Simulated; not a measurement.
Energy of rock-salt GaN (model structure) less that of wurtzite GaN, by level of theory

No measured value is used here.

```tsv
level (code)	value (meV/atom)
LDA	441
PBE-D4	416
rVV10	(withheld)
```

Q: Fill in the missing entries.

A: 
- rVV10, value (meV/atom): 520

Each level is taken at its own relaxed cell. The program's density-functional and Hartree–Fock values are scalar-relativistic unless marked +SOC, with PAW data made under PBE.

A model structure was made by putting elements into a prototype or built by hand; it is no filed structure, need not be a known phase, and can be a saddle point held by its symmetry.
